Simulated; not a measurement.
Here is the system:

```
GaN
1.0
    0.15360     2.37690     2.37690
    2.37690     0.15360     2.37690
    2.37690     2.37690     0.15360
Ga N
1 1
Direct
  0.00220   0.00220   0.00220
  0.24780   0.24780   0.24780
```

Level of theory: r2SCAN with spin-orbit coupling, rigid bands (plane waves, PAW). Condition of this run: uniaxial stress along [111] of -28 GPa (compression positive) (the target of the relaxation). How the cell was made: cell and atoms relaxed with PBEsol, then loaded as said.

Q: What conductivity effective mass do dilute electrons have at 300 K, taken from the conductivity averaged over all directions?

A: 0.139 mₑ.

Q: What conductivity effective mass do dilute holes have at 300 K, averaged in the same way?

A: 0.86 mₑ.

Q: And the band gap?

A: 1.27 eV at this level; semilocal functionals usually fall short of the measured gap.

Rigid bands, one relaxation time for all states, no polarons. Under this load the masses along [111] and across it differ, most of all for holes. Geometry: cell and atoms relaxed with PBEsol.
